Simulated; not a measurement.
## Alloy series in Ba

The parent structure is Ba in the bcc (W type) structure (space group Im-3m, No. 229).

```xyz
1
Lattice="-2.5344 2.5344 2.5344 2.5344 -2.5344 2.5344 2.5344 2.5344 -2.5344" Properties=species:S:1:pos:R:3 pbc="T T T"
Ba     0.0000     0.0000     0.0000
```

The other end (x = 1) is Ca in the bcc (W type) structure (space group Im-3m, No. 229; a model cell): 43.32 Å³/atom, gap zero; this end may not be an ambient phase.

Ca replaces a fraction x of Ba; each row is one arrangement (x, atoms in the cell, starting space group or random), fully relaxed.

Calculations: Kohn–Sham DFT with the r2SCAN functional, run with PAW and 500 eV plane waves, without spin-orbit coupling.

Notes on the quantities. mixing energy: to 0.01 eV only: unlike meshes or grids.

```json
[
 {"change": "base", "mixing energy": "–", "shortest interatomic distance": "4.390 Å", "density": "3.50 g/cm³"},
 {"change": "x(Ca) = 0.25, 4 atoms, Fm-3m", "mixing energy": "+0.02 eV/atom", "shortest interatomic distance": "(withheld)", "density": "3.18 g/cm³"},
 {"change": "x(Ca) = 0.333, 3 atoms, P-3m1", "mixing energy": "+0.02 eV/atom", "shortest interatomic distance": "4.128 Å", "density": "3.12 g/cm³"},
 {"change": "x(Ca) = 0.5, 4 atoms, P2_1/m", "mixing energy": "+0.02 eV/atom", "shortest interatomic distance": "4.172 Å", "density": "2.73 g/cm³"},
 {"change": "x(Ca) = 0.5, 2 atoms, Cmmm", "mixing energy": "(withheld)", "shortest interatomic distance": "(withheld)", "density": "2.70 g/cm³"}
]
```

Problem. Complete the table.

Solution. 
- x(Ca) = 0.25, 4 atoms, Fm-3m, shortest interatomic distance: 4.248 Å
- x(Ca) = 0.5, 2 atoms, Cmmm, mixing energy: +0.04 eV/atom
- x(Ca) = 0.5, 2 atoms, Cmmm, shortest interatomic distance: 4.214 Å

Each cell is one ordered arrangement of few atoms, which overstates ordering effects compared with a random alloy. Whether these cells are dynamically stable was not tested. Both cells at x(Ca) = 0.5 left the bcc structure as they relaxed: the one that started in P2_1/m ended as an ordered, hcp-like packing (Pmma), and the cell that started in Cmmm changed shape so far that it is another structure too. This is not the structure that Ca has at room temperature and ambient pressure.
